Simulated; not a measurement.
**By hand: energy of configuration A over configuration B**

Consider the energy of configuration A over configuration B. The value is E(A) − E(B).

A: a layer of C (graphite, P6₃/mmc), 74 atoms, hexagonal cell of 14.79 Å (189.4 Å²), symmetry Cm within 0.02 Å, 2.0 Å thick under 15 Å of vacuum, in-plane vectors held at the crystal's; planes from bottom to top: C72 | H2, its two faces unlike (dipole correction applied); added, foreign or displaced atoms, above the carbon sheet: two H atoms, each on a carbon of the graphene sheet, both on the same sublattice (these carbons have 3 C neighbours at 1.49–1.51 Å); spin state with PBE: net moment 1.8 μB a cell.

B: a layer of C (graphite, P6₃/mmc), 74 atoms, hexagonal cell of 14.79 Å (189.4 Å²), symmetry Cmm2 within 0.02 Å, 1.9 Å thick under 15 Å of vacuum, in-plane vectors held at the crystal's; planes from bottom to top: C72 | H2, its two faces unlike (dipole correction applied); added, foreign or displaced atoms, above the top plane: two H atoms, each on a carbon of the graphene sheet, on opposite sublattices (these carbons have 3 C neighbours at 1.50 Å); spin state with PBE: run without spin.

The program with PAW potentials; structures come from PBE+D3(BJ) relaxations, nuclei static, no net charge. The program runs with its PAW set soft_1. Other levels take these structures. The lattices are those relaxed with PBE+D3(BJ), so at other levels the solids can be strained, which adds to the spread. Larger cells are relaxed from a start prepared with the learned potential CHGNet, on a coarser mesh till forces fall under 0.03 eV/Å, which some starts already meet. A dispersion term (D3(BJ), or D4 for r2SCAN) was computed beside these levels and is taken off wherever the name lacks it. No search over spin orders was made beyond those shown. Neither cell got a random move, so less symmetric positions, which may lie lower, weren't tried.

Total energies of the cells in eV, on a 2 × 2 × 1 k-mesh, at zero smearing width. They compare only within one column; the weights balance every element.

```csv
cell,atoms,weight,PBE,PBEsol
A: C(0001) layer with 2 CH,74,+1,-18096.64894,-17789.98311
B: C(0001) layer with 2 CH,74,−1,-18097.69654,-17791.05407
```

PBE: (-18096.64894) − (-18097.69654) = 1.048 eV.

PBEsol: (-17789.98311) − (-17791.05407) = 1.071 eV.
